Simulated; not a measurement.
Base system: SiC in the zinc blende structure (space group F-43m, No. 216; a = 4.380 Å). Axes: x, y, z lie along the cube axes.

Structures relaxed with PBE, no spin-orbit coupling.

Base:

Simulated powder pattern, Mo Kα, λ = 0.71073 Å (kinematic, ideal powder, no thermal factors, no anomalous dispersion; the 14 strongest lines at most, above 2 %, up to 2θ = 40°):

```csv
2θ (°),I/Imax (%),hkl
16.16,100,(111)
18.68,19,(200)
26.53,53,(220)
31.22,42,(311)
32.65,6.0,(222)
37.88,8.2,(400)
```

Now apply this change: tensile biaxial strain of 0.61 % in the plane normal to [001], as in epitaxy on a mismatched substrate; the out-of-plane cell vector and the atoms relax.

Q: Where do the lines fall after the change?

A: 
Simulated powder pattern, Mo Kα, λ = 0.71073 Å (kinematic, ideal powder, no thermal factors, no anomalous dispersion; the 14 strongest lines at most, above 2 %, up to 2θ = 40°):

```
2θ (°)  I/Imax (%)    hkl
------  ----------  -----
16.11          100  (111)
18.56           12  (200)
18.76          6.1  (020)
26.37           18  (202)
26.51           35  (220)
31.06           28  (311)
31.29           14  (131)
32.56          6.0  (222)
37.64          5.6  (400)
38.04          2.7  (040)
```

The indices refer to the base's conventional cell; one index is shown for lines that coincide. The space group is now I-4m2 (No. 119).

No phonon test of stability was made.
